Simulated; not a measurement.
```yaml
crystal:
  lattice:
    - [3.21779, 0.00000, 0.00000]
    - [-1.60889, 2.78669, 0.00000]
    - [0.00000, 0.00000, 62.94966]
  atoms:
    - { symbol: Ga, position: [0.00000, 0.00000, 0.99993] }
    - { symbol: N, position: [0.00000, 0.00000, 0.03129] }
    - { symbol: Ga, position: [0.66667, 0.33333, 0.04157] }
    - { symbol: N, position: [0.66667, 0.33333, 0.07295] }
    - { symbol: Ga, position: [0.33333, 0.66667, 0.08327] }
    - { symbol: N, position: [0.33333, 0.66667, 0.11464] }
    - { symbol: Ga, position: [0.00000, 0.00000, 0.12498] }
    - { symbol: N, position: [0.00000, 0.00000, 0.15633] }
    - { symbol: Ga, position: [0.33333, 0.66667, 0.16664] }
    - { symbol: N, position: [0.33333, 0.66667, 0.19799] }
    - { symbol: Ga, position: [0.00000, 0.00000, 0.20829] }
    - { symbol: N, position: [0.00000, 0.00000, 0.23964] }
    - { symbol: Ga, position: [0.33333, 0.66667, 0.24995] }
    - { symbol: N, position: [0.33333, 0.66667, 0.28130] }
    - { symbol: Ga, position: [0.00000, 0.00000, 0.29161] }
    - { symbol: N, position: [0.00000, 0.00000, 0.32296] }
    - { symbol: Ga, position: [0.33333, 0.66667, 0.33327] }
    - { symbol: N, position: [0.33333, 0.66667, 0.36462] }
    - { symbol: Ga, position: [0.00000, 0.00000, 0.37490] }
    - { symbol: N, position: [0.00000, 0.00000, 0.40628] }
    - { symbol: Ga, position: [0.66667, 0.33333, 0.41660] }
    - { symbol: N, position: [0.66667, 0.33333, 0.44797] }
    - { symbol: Ga, position: [0.33333, 0.66667, 0.45832] }
    - { symbol: N, position: [0.33333, 0.66667, 0.48967] }
    - { symbol: Ga, position: [0.66667, 0.33333, 0.49997] }
    - { symbol: N, position: [0.66667, 0.33333, 0.53132] }
    - { symbol: Ga, position: [0.33333, 0.66667, 0.54163] }
    - { symbol: N, position: [0.33333, 0.66667, 0.57298] }
    - { symbol: Ga, position: [0.66667, 0.33333, 0.58328] }
    - { symbol: N, position: [0.66667, 0.33333, 0.61463] }
    - { symbol: Ga, position: [0.33333, 0.66667, 0.62494] }
    - { symbol: N, position: [0.33333, 0.66667, 0.65629] }
    - { symbol: Ga, position: [0.66667, 0.33333, 0.66660] }
    - { symbol: N, position: [0.66667, 0.33333, 0.69795] }
    - { symbol: Ga, position: [0.33333, 0.66667, 0.70823] }
    - { symbol: N, position: [0.33333, 0.66667, 0.73961] }
    - { symbol: Ga, position: [0.00000, 0.00000, 0.74993] }
    - { symbol: N, position: [0.00000, 0.00000, 0.78131] }
    - { symbol: Ga, position: [0.66667, 0.33333, 0.79165] }
    - { symbol: N, position: [0.66667, 0.33333, 0.82300] }
    - { symbol: Ga, position: [0.00000, 0.00000, 0.83330] }
    - { symbol: N, position: [0.00000, 0.00000, 0.86465] }
    - { symbol: Ga, position: [0.66667, 0.33333, 0.87496] }
    - { symbol: N, position: [0.66667, 0.33333, 0.90631] }
    - { symbol: Ga, position: [0.00000, 0.00000, 0.91662] }
    - { symbol: N, position: [0.00000, 0.00000, 0.94797] }
    - { symbol: Ga, position: [0.66667, 0.33333, 0.95828] }
    - { symbol: N, position: [0.66667, 0.33333, 0.98962] }
```

Computed with PBE (plane waves to 420 eV, PAW). Scalar-relativistic, without spin–orbit coupling; PBE gaps are too small against experiment. Its k-point mesh 9×9×1, Fermi–Dirac width 0.01 eV.

Q: Which polytype is this, and how does it compare with the cubic form?

A: GaN 24R (hcchhhhh), stacking ACBABABABACBCBCBCBACACAC, hexagonality 75 %, space group R3m (a stacking that need not occur in nature); -4.0 meV/atom against 3C, layer spacing over a = 0.8151 (ideal 0.8165).
